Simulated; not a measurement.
Here is the system:

```
CELL_PARAMETERS angstrom
      3.85943     0.00000     0.00000
      0.00000     3.85943     0.00000
      0.00000     0.00000     3.85943
ATOMIC_POSITIONS crystal
  Ba 0.50000 0.50000 0.50000
  Mn 0.00000 0.00000 0.00000
  O  0.50000 0.00000 0.00000
  O  0.00000 0.50000 0.00000
  O  0.00000 0.00000 0.50000
```

Spin-polarised, with starting moments of sign Ba0 Mn+ O0 O0 O0.

All numbers come from PBEsol/PAW, no spin-orbit coupling. Γ-centred 12×12×12 mesh, Fermi–Dirac width 0.05 eV.

Problem. What is the computed largest site moment?

Solution. 2.39 μB.

Problem. What band gap does the calculation give?

Solution. Zero.

Load acts through the strain it causes; cell and atoms are relaxed under it. Stability against distortions was not tested. No Hubbard U is applied and the magnetic state is the run's own (BaMnO3 ferromagnetic); other magnetic orders, which need larger cells, were not tried and can change the gap. The cell was made from BaMnO$_{3}$ in the cubic perovskite structure (space group Pm-3m, No. 221; ferromagnetic; a cell from a computed database, its experimental status unchecked) by this change: pressure 3 GPa. Many cubic perovskites are stable only at high temperature; tilts and polar distortions were not tested.
